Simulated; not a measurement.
Take GaSb in the zinc blende structure (space group F-43m, No. 216) as the base.

```yaml
crystal:
  lattice:
    - [0.00000, 3.10671, 3.10671]
    - [3.10671, 0.00000, 3.10671]
    - [3.10671, 3.10671, 0.00000]
  atoms:
    - { symbol: Ga, position: [0.00000, 0.00000, 0.00000] }
    - { symbol: Sb, position: [0.25000, 0.25000, 0.25000] }
```

Cartesian axes are those of the cell as printed.

Method: DFT with PBE, PAW potentials and a 420 eV plane-wave cutoff, no spin-orbit coupling.

Strains are applied to the cell and any free atomic positions relax.

One change was made to it. Results:

The energy goes up by 0.4 meV/atom; the band gap remains zero; the pressure (mean of the normal stresses, compression positive) remains 0.0 GPa.

Question: What was done to the base?
(A) tensor shear ε_xy = +1.14 %
(B) tensor shear ε_xy = +1.43 %
(C) tensor shear ε_xy = +1.71 %
(D) tensor shear ε_xy = +2.00 %
(E) tensor shear ε_xy = +0.57 %

Answer: E, tensor shear ε_xy = +0.57 %. For comparison, the energy relative to the base in the other runs: tensor shear ε_xy = +1.14 % gives +1.8 meV/atom; tensor shear ε_xy = +1.71 % gives +4.0 meV/atom; tensor shear ε_xy = +2.00 % gives +5.5 meV/atom; tensor shear ε_xy = +1.43 % gives +2.8 meV/atom.

Spin-orbit coupling, missing from the scalar runs, can matter with Sb. No phonon test of stability was made. The final runs are not spin-polarised. Gaps under 0.05 eV, about the width of the smearing, are given as zero. The zero or small gap of GaSb can change with the level of theory.
